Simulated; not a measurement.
The reference is PbTiO$_{3}$ (space group P4mm, No. 99; a = 3.8419 Å, c = 4.4871 Å). Axes: x, y, z lie along a, b, c of the conventional cell.

Structures relaxed with the program, r2SCAN, PAW, cutoff 500 eV, no SOC.

Base:

Simulated powder pattern, Cu Kα1, λ = 1.54056 Å (kinematic, ideal powder, no thermal factors, no anomalous dispersion; the 10 strongest lines at most, above 2 %, up to 2θ = 90°):

| 2θ (°) | I/Imax (%) | hkl |
|---|---|---|
| 19.77 | 27 | (001) |
| 23.13 | 32 | (100) |
| 30.61 | 100 | (101) |
| 32.94 | 39 | (110) |
| 38.71 | 33 | (111) |
| 46.85 | 17 | (102) |
| 47.28 | 23 | (200) |
| 52.88 | 23 | (112) |
| 57.38 | 35 | (211) |
| 63.73 | 12 | (202) |

It is then changed as follows: uniaxial stress, 8 GPa tension along x; all other stress components relax to zero.

After the change:

Simulated powder pattern, Cu Kα1, λ = 1.54056 Å (kinematic, ideal powder, no thermal factors, no anomalous dispersion; the 10 strongest lines at most, above 2 %, up to 2θ = 90°):

```tsv
2θ (°)	I/Imax (%)	hkl
21.37	46	(001)
21.74	38	(100)
23.17	33	(010)
30.67	100	(101)
31.72	93	(011)
31.98	88	(110)
38.79	72	(111)
55.02	42	(112)
55.52	39	(211)
57.48	35	(121)
```

The indices refer to the base's conventional cell; one index is shown for lines that coincide. The space group is now Pmm2 (No. 25).

Load acts through the strain it causes; cell and atoms are relaxed under it. Stability under load was not tested beyond the relaxation. All final runs are without spin polarisation.
